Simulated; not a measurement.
Consider a (0001) superlattice of 6 layers of MgS and 6 of MgSe (both in the wurtzite type), in-plane lattice that of MgS; the cell holds Mg12S6Se6 (MgS and MgSe held in this type, which need not be the stable form). Offsets are the edge of MgSe less that of MgS. Slopes are taken along the normal that points from each Mg to the S or Se straight above it.

Values marked by level come from PBE (plane waves to 420 eV, PAW); HSE06 (plane waves to 420 eV, PAW). Geometries and values that name no level are of the first. Scalar-relativistic, without spin–orbit coupling; PBE gaps are too small against experiment. Its k-point mesh 9×9×1, Fermi–Dirac width 0.01 eV. HSE06 ran on meshes of its own (6×6×3); its edges and gaps are taken over the mesh and over extra points off it, mostly where PBE has its edges.

**Question.** Predict its period, strain, gap, potential slopes and valence offset.

**Answer.** 
| Property | Result |
|---|---|
| period | 40.95 Å |
| in-plane lattice vector | 4.054 Å |
| strain of bulk MgSe held on this lattice, in plane and along the normal | -4.77 %, then +4.08 % |
| PBE gap of the superlattice over the mesh and listed points off it | 2.36 eV |
| slope of the mean potential energy in MgS | +3.3 MV/cm × e |
| slope of the mean potential energy in MgSe | -3.0 MV/cm × e |
| valence offset, MgSe less MgS (PBE) | +0.80 eV |
| valence offset, MgSe less MgS (HSE06 edges on the PBE line-up) | +0.89 eV |
